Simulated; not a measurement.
zinc blende CdSe, (111) cell, strained to CdTe (CdSe held in this type, which need not be the stable form; held in plane at the lattice of CdTe): strain +6.84 and +6.84 % in plane, -5.11 % along the normal after relaxing.

```
CELL_PARAMETERS angstrom
      4.68105     0.00000     0.00000
     -2.34052     4.05391     0.00000
      0.00000     0.00000    10.18304
ATOMIC_POSITIONS crystal
  Cd 0.00000 0.00000 0.99328
  Se 0.00000 0.00000 0.25672
  Cd 0.33333 0.66667 0.32661
  Se 0.33333 0.66667 0.59006
  Cd 0.66667 0.33333 0.65994
  Se 0.66667 0.33333 0.92339
```

Levels used, each named beside its values: PBE (plane waves to 420 eV, PAW); r2SCAN (plane waves to 500 eV, PAW); PBE with spin-orbit coupling (plane waves to 420 eV, PAW); HSE06 (plane waves to 420 eV, PAW); HSE06 with spin-orbit coupling (plane waves to 420 eV, PAW). Geometries and values that name no level are of the first. Values not marked SOC have no spin–orbit coupling; PBE gaps are too small against experiment. Its k-point mesh 9×9×3, Fermi–Dirac width 0.01 eV. HSE06 ran on meshes of its own (6×6×2); its edges and gaps are taken over the mesh and over extra points off it, mostly where PBE has its edges.

All levels ran on one geometry.

| level | mesh | gap (eV) | valence edge over the mean potential (eV) | conduction edge (eV) |
|---|---|---|---|---|
| PBE | 9×9×3 | 0.34 | -0.07 | 0.27 |
| r2SCAN | 9×9×3 | 0.65 | -0.34 | 0.30 |
| HSE06 | 6×6×2 | (withheld) | (withheld) | (withheld) |
| PBE+SOC | 9×9×3 | 0.26 | 0.03 | 0.29 |
| HSE06+SOC | 6×6×2 | (withheld) | (withheld) | (withheld) |

Task: Fill in the missing entries.

Result: 
- HSE06, gap (eV): 1.03
- HSE06, valence edge over the mean potential (eV): -0.61
- HSE06, conduction edge (eV): 0.43
- HSE06+SOC, gap (eV): 0.94
- HSE06+SOC, valence edge over the mean potential (eV): -0.51
- HSE06+SOC, conduction edge (eV): 0.43
